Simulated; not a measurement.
**Effect of uniaxial stress, 8 GPa compression along x on InAs**

Take InAs in the zinc blende structure (space group F-43m, No. 216; a = 6.1867 Å) as the base. Axes: x, y, z lie along the cube axes.

Now apply this change: uniaxial stress, 8 GPa compression along x; all other stress components relax to zero.

Method: PBE/PAW, spin-orbit coupling left out. Settings: 9×9×9 k-points, 0.05 eV Fermi–Dirac smearing.

The volume per atom shrinks by 7.04 Å³ to 22.56 Å³ and the space group changes from F-43m (No. 216) to I-4m2 (No. 119). The shortest interatomic distance increases by 0.179 Å to 2.858 Å and the energy goes up by 0.332 eV/atom. The band gap is still zero and the strain response (xx, yy, zz) is (−53.81, +28.44, +28.44) % (rough).

A case with no gap was solved on a k-mesh chosen for an insulator, which is coarse for it. Without a gap, meshes like the base's 9×9×9 leave anisotropic stresses uncertain by several tenths of a GPa, and small strain energies with them. Beyond what the load breaks, stability against distortions was not tested. All final runs are without spin polarisation. Under uniaxial stress, 8 GPa compression along x the cell changed shape so far that it is another structure. A zero or small gap of InAs can be the functional's error rather than a property of the material.
